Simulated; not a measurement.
A set of cells, compared by their band gap.

Cell A: Si (diamond, Fd-3m), 2 atoms in the cell, k-point mesh 10×10×10 on the run's own vectors.
```
CELL_PARAMETERS angstrom
      0.00000     2.73499     2.73499
      2.73499     0.00000     2.73499
      2.73499     2.73499     0.00000
ATOMIC_POSITIONS crystal
  Si 0.75000 0.75000 0.75000
  Si 0.50000 0.50000 0.50000
```

Cell B: AlP (zinc blende, F-43m), 2 atoms in the cell, k-point mesh 10×10×10 on the run's own vectors.
```
AlP
1.0
    0.00000     2.75364     2.75364
    2.75364     0.00000     2.75364
    2.75364     2.75364     0.00000
Al P
1 1
Direct
  0.00000   0.00000   0.00000
  0.75000   0.75000   0.75000
```

Cell C: MgS (zinc blende, F-43m), 2 atoms in the cell, k-point mesh 10×10×10 on the run's own vectors.
```xyz
2
Lattice="0.0000 2.8486 2.8486 2.8486 0.0000 2.8486 2.8486 2.8486 0.0000" Properties=species:S:1:pos:R:3 pbc="T T T"
Mg     0.0000     0.0000     0.0000
S      4.2729     4.2729     4.2729
```

Cell D: NaCl (zinc blende, F-43m), 2 atoms in the cell; this is a structure built by hand that this text hasn't matched to a measured one, k-point mesh 10×10×10 on the run's own vectors.
```yaml
crystal:
  lattice:
    - [0.00000, 3.12695, 3.12695]
    - [3.12695, 0.00000, 3.12695]
    - [3.12695, 3.12695, 0.00000]
  atoms:
    - { symbol: Cl, position: [0.25000, 0.25000, 0.25000] }
    - { symbol: Na, position: [0.00000, 0.00000, 0.00000] }
```

All numbers come from an electronic-structure code, plane waves with PAW, the program's default PAW set, cutoff 500 eV. The structures are at rest with PBE; other levels are single points on them. Neutral cells; Fermi-Dirac smearing of at most 0.05 eV in the solids, energies taken to zero width. The lattices are those relaxed with PBE, so at other levels the solids can be strained. A dispersion term ran beside these levels; it doesn't touch the electrons. Gaps are highest filled to lowest empty Kohn-Sham level on the run's k-point mesh, states of defects and surfaces included; edges off the mesh make the true gap smaller, and under 0.08 eV counts as none; a gap is called direct where the least direct separation is within 0.02 eV of it.

Question: Give the band gap (eV) at the level r2SCAN, cell by cell.

Answer: 
```csv
cell,r2SCAN
A,0.80 (indirect)
B,1.95 (indirect)
C,4.04 (direct)
D,5.46 (direct)
```

With r2SCAN the value is lowest for A and highest for D.
